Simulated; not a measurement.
Start of a relaxation of (GaN)6/(TiC)6 rock salt (001) superlattice on GaN (GaN held in this type, which need not be the stable form):

```
CELL_PARAMETERS angstrom
      3.01810     0.00000     0.00000
      0.00000     3.01810     0.00000
      0.00000     0.00000    25.96613
ATOMIC_POSITIONS crystal
  Ga 0.00000 0.00000 0.00000
  N  0.50000 0.50000 0.00000
  Ga 0.50000 0.50000 0.08219
  N  0.00000 0.00000 0.08219
  Ga 0.00000 0.00000 0.16438
  N  0.50000 0.50000 0.16438
  Ga 0.50000 0.50000 0.24656
  N  0.00000 0.00000 0.24656
  Ga 0.00000 0.00000 0.32875
  N  0.50000 0.50000 0.32875
  Ga 0.50000 0.50000 0.41094
  N  0.00000 0.00000 0.41094
  Ti 0.00000 0.00000 0.49427
  C  0.50000 0.50000 0.49427
  Ti 0.50000 0.50000 0.57875
  C  0.00000 0.00000 0.57875
  Ti 0.00000 0.00000 0.66323
  C  0.50000 0.50000 0.66323
  Ti 0.50000 0.50000 0.74771
  C  0.00000 0.00000 0.74771
  Ti 0.00000 0.00000 0.83219
  C  0.50000 0.50000 0.83219
  Ti 0.50000 0.50000 0.91667
  C  0.00000 0.00000 0.91667
```

These are PBE (plane waves to 420 eV, PAW) values and carry that method's errors. Scalar-relativistic, without spin–orbit coupling; the runs are not spin-polarised. Its k-point mesh 12×12×2, Fermi–Dirac width 0.05 eV.

Held fixed: cell quantities a, b, angles; free forces relaxed under 0.02 eV/Å.

### Question
What does it relax into, and how much energy is released?

### Answer
The energy falls by 0.039 eV, and the end has space group P4/nmm, which the start had and the run cannot lower.

```
CELL_PARAMETERS angstrom
      3.01810     0.00000     0.00000
      0.00000     3.01810     0.00000
      0.00000     0.00000    26.03657
ATOMIC_POSITIONS crystal
  Ga 0.00000 0.00000 0.99999
  N  0.50000 0.50000 0.00098
  Ga 0.50000 0.50000 0.08246
  N  0.00000 0.00000 0.08247
  Ga 0.00000 0.00000 0.16448
  N  0.50000 0.50000 0.16448
  Ga 0.50000 0.50000 0.24646
  N  0.00000 0.00000 0.24646
  Ga 0.00000 0.00000 0.32848
  N  0.50000 0.50000 0.32848
  Ga 0.50000 0.50000 0.41095
  N  0.00000 0.00000 0.40996
  Ti 0.00000 0.00000 0.49593
  C  0.50000 0.50000 0.49518
  Ti 0.50000 0.50000 0.58000
  C  0.00000 0.00000 0.57930
  Ti 0.00000 0.00000 0.66366
  C  0.50000 0.50000 0.66344
  Ti 0.50000 0.50000 0.74728
  C  0.00000 0.00000 0.74750
  Ti 0.00000 0.00000 0.83094
  C  0.50000 0.50000 0.83164
  Ti 0.50000 0.50000 0.91501
  C  0.00000 0.00000 0.91576
```
